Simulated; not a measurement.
This concerns the energy of one form of TaNO over another. The value is E(A) − E(B), in meV per atom.

A: TaNO (P2₁), 12 atoms in the cell; this is a structure built by hand that this text hasn't matched to a measured one, k-point mesh 8×8×8 on the run's own vectors.
```
CELL_PARAMETERS angstrom
      4.91254     0.00000     0.04447
      0.00000     5.00579     0.00000
      0.04637     0.00000     5.17834
ATOMIC_POSITIONS crystal
  Ta 0.27834 0.25444 0.04866
  Ta 0.72166 0.75444 0.95134
  Ta 0.26027 0.74526 0.46977
  Ta 0.73973 0.24526 0.53023
  N  0.07389 0.37889 0.36574
  N  0.92611 0.87889 0.63426
  O  0.07065 0.86299 0.12589
  O  0.92935 0.36299 0.87411
  N  0.46132 0.49286 0.73681
  N  0.53868 0.99286 0.26319
  O  0.44345 0.99156 0.77009
  O  0.55655 0.49156 0.22991
```

B: TaNO (P2₁/c), 12 atoms in the cell, k-point mesh 8×8×8 on the run's own vectors.
```xyz
12
Lattice="5.0032 0.0000 -0.0070 0.0000 5.0609 0.0000 -0.8740 0.0000 5.1466" Properties=species:S:1:pos:R:3 pbc="T T T"
Ta     0.8428     2.2986     3.6832
Ta     3.2863     2.7623     1.4564
Ta     2.8493     4.8290     4.0297
Ta     1.2798     0.2319     1.1099
N      1.3645     3.7655     5.0353
N      2.7646     1.2954     0.1043
N      2.3276     1.2351     2.6776
N      1.8015     3.8258     2.4620
O      0.0070     1.6451     1.7883
O      4.1221     3.4158     3.3513
O      4.5591     4.1756     0.7780
O     -0.4300     0.8853     4.3616
```

Computed with an electronic-structure code (plane waves, PAW), its PAW set soft_1, cutoff 420 eV. The structures are at rest with PBE; other levels are single points on them. HSE06 runs on coarser k-point meshes, mended by the PBE difference between the two meshes. Neutral cells; Fermi-Dirac smearing of at most 0.05 eV in the solids, energies taken to zero width. The lattices are those relaxed with PBE, so at other levels the solids can be strained, which adds to the spread. A dispersion term (D3(BJ), or D4 for r2SCAN) was computed beside these levels and is taken off wherever the name lacks it. Space groups of crystals are read within 0.01 Å. Static lattices, no vibrational contributions. No structure search was made; lower ones may exist. The runs are scalar-relativistic, without spin-orbit coupling. No phonons were computed, so the higher form may be unstable once its symmetry is let go.

Problem. Give the value at the level PBE.

Solution. 155 meV/atom for A less B, so TaNO (P2₁/c) (B) lies lower.

Problem. How does the value move with the functional?

Solution. 
```
Functional  value (meV/atom)  less PBE
----------  ----------------  --------
HSE06                    168        13
```

The levels shown span 13 meV/atom, from PBE (155) to HSE06 (168).

The program is an electronic-structure code.
